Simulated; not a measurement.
A computed series for Ta2O5: element substitutions

Base system: Ta₂O₅ (space group Pmmm, No. 47; a = 3.6700 Å, b = 3.8590 Å, c = 6.4332 Å; a cell from a computed database, its experimental status unchecked).

Each row replaces one element on all its sites; cell and atoms are relaxed from the parent's symmetric structure, and all end in its space group, Pmmm, so distortions that break this symmetry were not explored.

Method: PBEsol, no spin-orbit coupling.

| change | density | largest site moment | shortest interatomic distance |
|---|---|---|---|
| base | 8.05 g/cm³ | 0 (run without spin) | 1.835 Å |
| Ta → W | 8.58 g/cm³ | 0.50 μB | 1.816 Å |
| Ta → Tl | (withheld) | (withheld) | (withheld) |
| Ta → Hf | 7.16 g/cm³ | 0.58 μB (on O) | 1.927 Å |

Q: Complete the table.

A: 
- Ta → Tl, density: 6.56 g/cm³
- Ta → Tl, largest site moment: 0.85 μB (on O, not Tl)
- Ta → Tl, shortest interatomic distance: 1.320 Å (an O–O bond: oxygen atoms have paired up, so this is no metal–oxygen distance)

Other magnetic orders, which the real material may have, were not ruled out. No phonon test of stability was made. As relaxed here, W2O5, Tl2O5 and Hf2O5 are hypothetical phases, not in the database extracts checked. No Hubbard U is applied, and correlation can decide whether such a compound is a metal. Tl2O5 changed shape and bonding markedly on relaxing, though it kept the space group Pmmm, and may have left the parent's structure type.
